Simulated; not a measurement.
Starting structure for Cl on the 1x1 (111) surface of fcc Al, one in a 2x1 cell, started at the site 'bridge Al-Al (span 2.9 Å)'.

```xyz
9
Lattice="5.7162 0.0000 0.0000 -1.4290 2.4752 0.0000 0.0000 0.0000 26.5000" Properties=species:S:1:pos:R:3 pbc="T T T"
Al     0.0000     1.6501     9.7631
Al     2.8581     1.6501     9.7631
Al     1.4290     0.8251    12.1036
Al     4.2871     0.8251    12.1036
Al     0.0000     0.0000    14.3964
Al     2.8581     0.0000    14.3964
Al     0.0000     1.6501    16.7369
Al     2.8581     1.6501    16.7369
Cl     0.7145     0.4125    18.5169
```

These are PBE (plane waves to 420 eV, PAW) values and carry that method's errors.

Model: 9-atom slab, 7.0 Å thick at the start under the adsorbate (thin: gaps and levels are the slab's own), 6x12x1 mesh, Fermi-Dirac 0.1 eV, dipole correction, 4 atoms held, the rest relaxed; symmetry of the start imposed; no spin, no spin-orbit, no U, no dispersion correction. Held atoms (counted from 1): 1, 2, 3, 4.

Task: Which atoms move most when this structure relaxes, how far, and what energy is gained?

Result: the energy falls by 0.27 eV. At the end it is bonded to 2 Al. In PBE it is, or lies within 0.03 eV of, the lowest of the starts that converged. Moves over a fifth of the largest (Å, atoms counted from 1):

```tsv
atom	Δx	Δy	Δz
Cl9	-0.17	-0.10	0.49
Al7	-0.17	-0.10	0.40
Al8	-0.17	-0.10	-0.17
Al5	0.04	0.02	0.12
```

Path of the relaxation:

```
step  E − E_final (eV)  largest force component (eV/Å)
----  ----------------  ------------------------------
1                0.270                           1.594
2                0.054                           0.462
3                0.011                           0.061
4                0.005                           0.071
5                0.002                           0.141
6                0.000                           0.010
7                0.000                           0.010
8                0.000                           0.013
```
